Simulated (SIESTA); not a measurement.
# SIESTA run on V₂GeC (P6_3/mmc, 8 atoms in the cell): self-consistent single point

Method of the run: LDA PW92, numerical atomic orbitals TZP, PseudoDojo LDA standard norm-conserving potentials (rewritten from UPF to PSML) (SIESTA).

Input as run:

```
# files in the folder: V.psml Ge.psml C.psml (PseudoDojo LDA standard)
SystemName  V2GeC
SystemLabel v2gec

NumberOfAtoms                8
NumberOfSpecies              3
%block ChemicalSpeciesLabel
  1 23 V
  2 32 Ge
  3 6 C
%endblock ChemicalSpeciesLabel
LatticeConstant              1.0 Ang
%block LatticeVectors
     3.005290000    0.000000000    0.000000000
    -1.502645000    2.602657000    0.000000000
     0.000000000    0.000000000   12.023570000
%endblock LatticeVectors
AtomicCoordinatesFormat      Bohr
%block AtomicCoordinatesAndAtomicSpecies
     2.839590352    1.639434669   13.386226995  1
    -0.000002840    3.278874257    9.335027346  1
    -0.000002840    3.278874257    2.025599824  1
     2.839590352    1.639434669   20.695654516  1
     2.839590352    1.639434669    5.680313585  2
    -0.000002840    3.278874257   17.040940755  2
     0.000000000    0.000000000   11.360627170  3
     0.000000000    0.000000000    0.000000000  3
%endblock AtomicCoordinatesAndAtomicSpecies

XC.functional                LDA
XC.authors                   PW92
PAO.BasisSize                TZP
PAO.EnergyShift              0.01 Ry
MeshCutoff                   300 Ry
%block kgrid.MonkhorstPack
    9   0   0  0.0
    0   9   0  0.0
    0   0   2  0.0
%endblock kgrid.MonkhorstPack
OccupationFunction           FD
ElectronicTemperature        50.0 meV

MaxSCFIterations             150
SCF.Mixer.Method             Broyden
SCF.Mixer.Weight             0.25
SCF.Mixer.History            6
SCF.DM.Tolerance             1.0E-05
Diag.ParallelOverK           true
WriteForces                  true
Charge.Mulliken              end
```

Output, abridged:

```
reinit: Reading from file input.fdf

reinit: System Name: V2GeC
reinit: System Label: v2gec

coor:   Atomic-coordinates input format  =     Cartesian coordinates
coor:                                            (in Bohr units)

siesta: Atomic coordinates (Bohr) and species
siesta:      2.83959   1.63943  13.38623  1        1
siesta:     -0.00000   3.27887   9.33503  1        2
siesta:     -0.00000   3.27887   2.02560  1        3
siesta:      2.83959   1.63943  20.69565  1        4
siesta:      2.83959   1.63943   5.68031  2        5
siesta:     -0.00000   3.27887  17.04094  2        6
siesta:      0.00000   0.00000  11.36063  3        7
siesta:      0.00000   0.00000   0.00000  3        8

siesta: System type = bulk

initatomlists: Number of atoms, orbitals, and projectors:      8   178   124

siesta: ******************** Simulation parameters ****************************
redata: Spin configuration                          = none
redata: Time-Reversal Symmetry                      = T
redata: Number of Atomic Species                    =        3
redata: Mesh Cutoff                                 =   300.0000 Ry
redata: Net charge of the system                    =     0.0000 |e|
redata: Min. number of SCF Iter                     =        0
redata: Max. number of SCF Iter                     =      150
redata: SCF convergence failure will abort job
redata: SCF mix quantity                            = Hamiltonian
redata: Mix DM or H after convergence               =   F
redata: Recompute H after scf cycle                 =   F
redata: Mix DM in first SCF step                    =   T
redata: No kicks to SCF
redata: DM Mixing Weight for Kicks                  =     0.5000
redata: Require Harris convergence for SCF          =   F
redata: Harris energy tolerance for SCF             =     0.000100 eV
redata: Require DM convergence for SCF              =   T
   [... lines left out ...]
diag: Parallel distribution                         =     1 x     1
diag: Used triangular part                          = Lower
diag: Absolute tolerance                            =  0.100E-15
diag: Orthogonalization factor                      =  0.100E-05
diag: Memory factor                                 =  1.0000

superc: Internal auxiliary supercell:     7 x     7 x     3  =     147
superc: Number of atoms, orbitals, and projectors:   1176  26166  18228

                        Single-point calculation

superc: Internal auxiliary supercell:     7 x     7 x     3  =     147
superc: Number of atoms, orbitals, and projectors:   1176  26166  18228

outcell: Unit cell vectors (Ang):
        3.005290    0.000000    0.000000
       -1.502645    2.602657    0.000000
        0.000000    0.000000   12.023570

outcell: Cell vector modules (Ang)   :    3.005290    3.005290   12.023570
outcell: Cell angles (23,13,12) (deg):     90.0000     90.0000    120.0000
outcell: Cell volume (Ang**3)        :     94.0452
new_DM -- step:     1
Initializing Density Matrix...

Attempting to read DM from file... Failed...
DM filled with atomic data:

InitMesh: MESH = 30 x 30 x 128 = 115200
InitMesh: Mesh cutoff (required, used) =   300.000   313.224 Ry

stepf: Fermi-Dirac step function
        iscf     Eharris(eV)        E_KS(eV)     FreeEng(eV)     dDmax    Ef(eV) dHmax(eV)
   scf:    1   -13093.160905   -13187.729256   -13187.764449  1.418349 -4.121972 12.455418
   scf:    2   -13218.207035   -13213.102611   -13213.147717  0.348114 -5.250185  2.725516
   scf:    3   -13213.480378   -13213.314435   -13213.359550  0.034832 -5.292840  1.466387
   scf:    4   -13213.476136   -13213.406332   -13213.452843  0.035709 -5.405316  0.861673
   scf:    5   -13213.437634   -13213.426178   -13213.473082  0.021057 -5.453494  0.106918
   scf:    6   -13213.422672   -13213.425148   -13213.472153  0.002359 -5.450863  0.190154
   [... 42 lines left out ...]
   scf:   49   -13213.426426   -13213.426428   -13213.473629  0.000067 -5.447747  0.003194
   scf:   50   -13213.426425   -13213.426427   -13213.473628  0.000057 -5.447747  0.005829
   scf:   51   -13213.426427   -13213.426428   -13213.473629  0.000066 -5.447747  0.002153
   scf:   52   -13213.426428   -13213.426428   -13213.473629  0.000023 -5.447747  0.000519
   scf:   53   -13213.426428   -13213.426428   -13213.473629  0.000010 -5.447747  0.000729
SCF Convergence by DM+H criterion
max |DM_out - DM_in|         :     0.0000098494
max |H_out - H_in|      (eV) :     0.0007289772
SCF cycle converged after 53 iterations

Using DM_out to compute the final energy and forces

siesta: E_KS(eV) =           -13213.4264

siesta: E_KS - E_eggbox =    -13213.4264

siesta: Atomic forces (eV/Ang):
     1   -0.000019    0.000011   -0.530442
     2    0.000019   -0.000011    0.530348
     3    0.000019   -0.000011   -0.530679
     4   -0.000019    0.000011    0.530601
     5   -0.000012    0.000008   -0.000194
     6    0.000012   -0.000007    0.000103
     7   -0.000000   -0.000000    0.000150
     8   -0.000000   -0.000000    0.000113
   Tot    0.000000    0.000000   -0.000000
   Max    0.530679
   Res    0.216583    sqrt( Sum f_i^2 / 3N )
   Max    0.530679    constrained

Stress tensor Voigt[x,y,z,yz,xz,xy] (kbar):      103.56      103.56      107.00       -0.00        0.00       -0.00
(Free)E + p*V (eV/cell)   -13219.6198
Target enthalpy (eV/cell)   -13213.4736

siesta: Program's energy decomposition (eV):
siesta: Ebs     =     -2569.147694
siesta: Eions   =     17551.191758
siesta: Ena     =      2060.813059
siesta: Ekin    =      7180.590365
siesta: Enl     =     -2493.201151
siesta: Eso     =         0.000000
siesta: Edftu   =         0.000000
siesta: DEna    =       109.143321
siesta: DUscf   =         3.506711
siesta: DUext   =         0.000000
siesta: Ex      =     -2312.183502
siesta: Ec      =      -210.903473
siesta: Exc     =     -2523.086976
siesta: Eharris =    -13213.426428
siesta: Etot    =    -13213.426428
siesta: FreeEng =    -13213.473629

siesta: Atomic forces (eV/Ang):
siesta:      1   -0.000019    0.000011   -0.530442
siesta:      2    0.000019   -0.000011    0.530348
siesta:      3    0.000019   -0.000011   -0.530679
siesta:      4   -0.000019    0.000011    0.530601
siesta:      5   -0.000012    0.000008   -0.000194
siesta:      6    0.000012   -0.000007    0.000103
siesta:      7   -0.000000   -0.000000    0.000150
siesta:      8   -0.000000   -0.000000    0.000113
siesta: ----------------------------------------
   [... lines left out ...]
siesta: Cell volume =         94.045227 Ang**3
siesta:        -104.70802162       -128.02297801  kBar
   [... lines left out ...]
   5 14.756   0.968  -0.020   0.424   0.471   0.668   0.471  -0.495  -0.204
             -0.495   0.862   0.592   0.862   2.009   2.006   2.011   2.006

              2.009   0.108   0.117   0.161   0.117   0.108
   6 14.756   0.968  -0.020   0.424   0.471   0.668   0.471  -0.495  -0.204
             -0.495   0.862   0.592   0.862   2.009   2.006   2.011   2.006

              2.009   0.108   0.117   0.161   0.117   0.108

Species: C
Atom  Qatom  Qorb
               2s      2s      2s      2py     2pz     2px     2py     2pz
               2px     2py     2pz     2px     3Pdxy   3Pdyz   3Pdz2   3Pdxz
               3Pdx2-y2
   7  4.652   0.861  -0.365   0.898   0.621   0.554   0.621  -0.236  -0.222
             -0.236   0.649   0.656   0.649   0.046   0.036   0.038   0.036

              0.046
   8  4.652   0.861  -0.365   0.898   0.621   0.554   0.621  -0.236  -0.222
             -0.236   0.649   0.656   0.649   0.046   0.036   0.038   0.036

              0.046

mulliken: Qtot =       88.000

Mulliken Atomic Populations:
Atom #   charge [q] valence [e]  Species
     1     0.704324   12.295676  V
     2     0.704293   12.295707  V
     3     0.704341   12.295659  V
     4     0.704315   12.295685  V
     5    -0.756174   14.756174  Ge
     6    -0.756173   14.756173  Ge
     7    -0.652463    4.652463  C
     8    -0.652462    4.652462  C
 Total    -0.000000
```

The run converged in 53 iterations.

The starting cell comes from a database of computed structures (which also holds hypothetical and non-ambient phases and stackings), without a prior relaxation at this level. Spin polarisation is off. Values carry the incompleteness of an atom-centred basis. With a pressure of about -10 GPa the cell is away from its equilibrium volume at this level.

Cost on one core of a shared machine: roughly 4 min.
